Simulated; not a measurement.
**SiO2, alloy series**

The reference is SiO₂ in the rutile structure (space group P4_2/mnm, No. 136).

```yaml
crystal:
  lattice:
    - [4.23616, 0.00000, 0.00000]
    - [0.00000, 4.23616, 0.00000]
    - [0.00000, 0.00000, 2.69045]
  atoms:
    - { symbol: Si, position: [0.50000, 0.50000, 0.50000] }
    - { symbol: Si, position: [0.00000, 0.00000, 0.00000] }
    - { symbol: O, position: [0.80699, 0.80699, 0.50000] }
    - { symbol: O, position: [0.30699, 0.69301, 0.00000] }
    - { symbol: O, position: [0.69301, 0.30699, 0.00000] }
    - { symbol: O, position: [0.19301, 0.19301, 0.50000] }
```

The other end (x = 1) is SiC₂ in the rutile structure (space group P4_2/mnm, No. 136; a hypothetical phase, not in the database extracts checked): 10.15 Å³/atom, gap zero; this end may not be an ambient phase.

C replaces a fraction x of O; each row is one arrangement (x, atoms in the cell, starting space group or random), fully relaxed.

The values are results of an electronic-structure code, PBE, PAW, cutoff 420 eV, no SOC, not measurements.

Notes on the quantities. deviation of the volume from the linear: Vegard-type) interpolation; mixing energy: to 0.01 eV only: unlike meshes or grids; against an end that may be hypothetical.

```csv
change,band gap,density,deviation of the volume from the linear,mixing energy
base,5.04 eV,4.13 g/cm³,–,–
"x(C) = 0.125, 12 atoms, Cm",0.69 eV,3.90 g/cm³,+0.9 %,+0.10 eV/atom
"x(C) = 0.25, 12 atoms, Cmmm",zero,3.65 g/cm³,+2.8 %,+0.23 eV/atom
"x(C) = 0.25, 12 atoms, C2/m",zero,3.86 g/cm³,-2.8 %,+0.02 eV/atom
"x(C) = 0.375, 12 atoms, Pm (arrangement A)",zero,3.71 g/cm³,-3.6 %,-0.10 eV/atom
"x(C) = 0.375, 12 atoms, Pm (arrangement B)",zero,3.29 g/cm³,+8.9 %,-0.27 eV/atom
"x(C) = 0.5, 12 atoms, Pmm2",zero,2.92 g/cm³,+16.8 %,+0.04 eV/atom
"x(C) = 0.625, 12 atoms, Pm",zero,2.98 g/cm³,+9.4 %,-0.66 eV/atom
```

These are small ordered cells, not random alloys; other orderings at the same x differ. Stability against distortions was not tested. Spin-polarised in the final run: SiCO; the other runs are not. Under x(C) = 0.5, 12 atoms, Pmm2 and x(C) = 0.625, 12 atoms, Pm the cell changed shape so far that it is another structure. Both cells at x(C) = 0.375 and, less so, the C2/m cell at x(C) = 0.25 also sheared away from right angles, so their volumes and mixing energies include a strong distortion of the rutile framework, not just the exchange of O for C. The zero or small gap of Si2CO3 and Si4C3O5 can change with the level of theory.
